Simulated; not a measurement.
Input and output of a relaxation of the atoms for VBiO₄ (I4_1/a, 12 atoms in the cell).

Level of theory: PBEsol+U, default PAW files made with PBE (plane waves).

```yaml
crystal:
  lattice:
    - [-2.57350, 2.57350, 5.86080]
    - [2.57350, -2.57350, 5.86080]
    - [2.57350, 2.57350, -5.86080]
  atoms:
    - { symbol: Bi, position: [0.75000, 0.25000, 0.50000] }
    - { symbol: Bi, position: [0.00000, 0.00000, 0.00000] }
    - { symbol: V, position: [0.25000, 0.75000, 0.50000], spin: 2.0 }
    - { symbol: V, position: [0.50000, 0.50000, 0.00000], spin: 2.0 }
    - { symbol: O, position: [0.57690, 0.96590, 0.88600] }
    - { symbol: O, position: [0.71590, 0.32990, 0.88900] }
    - { symbol: O, position: [0.07990, 0.69090, 0.11400] }
    - { symbol: O, position: [0.44090, 0.82690, 0.11100] }
    - { symbol: O, position: [0.17310, 0.28410, 0.61400] }
    - { symbol: O, position: [0.03410, 0.92010, 0.61100] }
    - { symbol: O, position: [0.67010, 0.55910, 0.38600] }
    - { symbol: O, position: [0.30910, 0.42310, 0.38900] }
```
(The spins are starting values, not results.)

Reference input (self-consistent single point, DFT, PBEsol+U, plane waves, default PAW files made with PBE): basis.ecutwfc = 30.9 Ry; kpoints.mp_grid.grid = 4 4 4; hamiltonian.xc = pbesol; hamiltonian.pseudopotentials = {kind: paw} (the program's default PAW files); hamiltonian.hubbard.sites = [{species: V, l: d, u_eff: 3.25}] eV; magnetization.spin_polarized = true; scf.occupations.method = cold; scf.occupations.width = 0.01 Ry. This run's input differs from it in these lines:

```diff
@@ -31,2 +31,3 @@
   occupations: { method: cold, width: 0.01 Ry }
+relax: {}
 output:
```

The program printed (abridged):

```
   [... SCF lines of the steps left out ...]
relax step   1: F+E_penalty+E_count = -34737.83664797 eV  Δ(F+E_penalty+E_count) = +0.000e0 eV  max|allowed force component| = 1.664e-1 eV/Å  Δτ_max = 0.0000 Å  (18 SCF iters, dr2 threshold 2.50e-6 eV, accepted)
relax step   2: F+E_penalty+E_count = -34737.84158880 eV  Δ(F+E_penalty+E_count) = -4.941e-3 eV  max|allowed force component| = 6.320e-2 eV/Å  Δτ_max = 0.0058 Å  (5 SCF iters, dr2 threshold 1.73e-6 eV, accepted)
relax step   3: F+E_penalty+E_count = -34737.84251834 eV  Δ(F+E_penalty+E_count) = -9.295e-4 eV  max|allowed force component| = 4.218e-3 eV/Å  Δτ_max = 0.0058 Å  (6 SCF iters, dr2 threshold 2.50e-7 eV, accepted)
relax step   4: F+E_penalty+E_count = -34737.84251835 eV  Δ(F+E_penalty+E_count) = -1.058e-8 eV  max|allowed force component| = 4.199e-3 eV/Å  Δτ_max = 0.0000 Å  (2 SCF iters, accepted)
the relaxation is at rest under the 8 symmetry operations that the run kept from its start: a minimum is not shown …
Stability not checked (fill_not_monotonic)
Magnetization: 0.0000 μB (52.0000 up, 52.0000 down)
Absolute magnetization: 0.0000 μB (∫|ρ↑−ρ↓|, with the PAW one-centre terms)
Spin contamination: 0.0000 ħ² per cell (⟨S²⟩ above its minimum at these occupations)
   [... lines left out ...]
Free energy (F): -34737.842518 eV
Fermi energy:    9.612180 eV
Crystal: 12 atoms, lattice volume = 155.262 Å³
preconditioner: auto → Resta (q_TF=auto, 2.552 Å⁻¹)
spin=Collinear: Resta preconditioning applied to the charge; magnetization (m = ρ↑ − ρ↓) channel mixes plain (no charge-response kernel on spin).
spin-set hold released at iteration 9 (site moments contracting)
iter 18 did not close the SCF: its close was put off for a magnetic moment that had not settled (scf_convergence_deferred on its scf_iter line)
iter 19 did not close the SCF: its close was put off for a magnetic moment that had not settled (scf_convergence_deferred on its scf_iter line)
Absolute magnetization: 0.0000 μB (∫|ρ↑−ρ↓|, with the PAW one-centre terms)
Free energy (F): -34737.842518 eV
   [... lines left out ...]
    - { symbol: O, position: [0.17265778272441892, 0.2821680758197984, 0.611318403717781] }
    - { symbol: O, position: [0.03216807581979822, 0.9208496721020175, 0.6095102930953795] }
    - { symbol: O, position: [0.6708496721020174, 0.561339379006638, 0.38868159628221916] }
    - { symbol: O, position: [0.311339379006638, 0.4226577827244189, 0.3904897069046206] }
```

The run converged.  The full log also holds: “iter 18 did not close the SCF: its close was put off for a magnetic moment that had not settled (scf_convergence_deferred on its scf_iter line)”. The full log also holds: “iter 19 did not close the SCF: its close was put off for a magnetic moment that had not settled (scf_convergence_deferred on its scf_iter line)”.

Summary of the result:
```
Item                                                      Result
------------------------------------------------  --------------
Free energy E − TS (on the zero of these files)   -34737.8425 eV
Top of the valence band (on the code's own zero)         8.32 eV
Gap on the k-point mesh                                  2.40 eV
Pressure                                               -3.35 GPa
Largest force (vector length)                         0.005 eV/Å
Size of the cell's spin moment                           0.00 μB
Hubbard energy                                          7.088 eV
Relaxation steps                                               4
```

The starting cell is a measured one at 566 K, of the tetragonal high-temperature (scheelite) form of BiVO₄, without a prior relaxation at this level. The run holds the cell fixed. Spin-orbit coupling is off. The starting moments vanished: the run ended non-magnetic, as expected for V⁵⁺ with its empty d shell. The program warned that a starting moment was not kept. The relaxation keeps the symmetry of its start, so its end need not be a minimum. The program's pressure includes its estimate of the finite-basis (Pulay) stress. Without the estimate this run gives -4.00 GPa.

These are the values that this program gave, and no reference.

Cost on one core of a shared machine: roughly 80 s.

Keys are those of the program.
